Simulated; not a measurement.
```
CELL_PARAMETERS angstrom
     -5.71244     5.71244     5.71306
      5.71244    -5.71244     5.71306
      5.71369     5.71369    -5.71306
ATOMIC_POSITIONS crystal
  Ga 0.00135 0.25135 0.75061
  Ga 0.99968 0.49941 0.50034
  Ga 0.99257 0.75086 0.25000
  Ga 0.25104 0.00104 0.75000
  Ga 0.99907 0.99934 0.99966
  Ga 0.24941 0.24968 0.50034
  Ga 0.25032 0.50032 0.25000
  Ga 0.50073 0.75073 0.74939
  Ga 0.25664 0.75690 0.00769
  Ga 0.49895 0.99921 0.49231
  Ga 0.50086 0.24257 0.25000
  Ga 0.75104 0.50104 0.75000
  Ga 0.50690 0.50664 0.00769
  Ga 0.74921 0.74895 0.49231
  Ga 0.74326 0.99326 0.25000
  Ga 0.74934 0.24907 0.99966
  As 0.25285 0.50285 0.00177
  As 0.25090 0.75092 0.75208
  As 0.24905 0.99882 0.49796
  As 0.50086 0.25109 0.00204
  As 0.25123 0.24909 0.25000
  As 0.50092 0.50090 0.75208
  As 0.50108 0.75108 0.49823
  As 0.74916 0.99916 0.00215
  P  0.50103 0.99890 0.25000
  As 0.74882 0.24884 0.74792
  As 0.74882 0.49905 0.49796
  As 0.00109 0.75086 0.00204
  P  0.74890 0.75103 0.25000
  As 0.99884 0.99882 0.74792
  As 0.99701 0.24701 0.49785
  As 0.99909 0.50123 0.25000
```

The mixing enthalpy is taken against the end members in the zinc blende type, relaxed in the same cell and mesh.

Computed with PBE (plane waves to 420 eV, PAW). Scalar-relativistic, without spin–orbit coupling; PBE gaps are too small against experiment. Its k-point mesh 3×3×3, Fermi–Dirac width 0.01 eV.

Problem. Give the composition and order of this alloy cell, and its volume, bond lengths, mixing enthalpy and gap.

Solution. A 32-atom cell of Ga(P,As) started in the zinc blende structure, site fractions P 0.125, As 0.875, short-range order -0.05 in the first shell of the mixed sites (0 is random, a negative value favours unlike neighbours), space group Fmm2 at the end, an ordered arrangement that its symmetry holds.
The volume per atom is 23.31 Å³ and the As–Ga bonds is 2.483 Å on average, from 2.473 to 2.492 (56). The Ga–P bonds is 2.409 Å on average, from 2.404 to 2.416 (8), the mixing enthalpy per site of the mixed sublattice is 6 meV and the departure of the mean lattice parameter from Vegard's line comes out as under 0.15 %, inside the noise of the relaxations. The PBE gap over the mesh and listed points off it comes out as 0.32 eV.
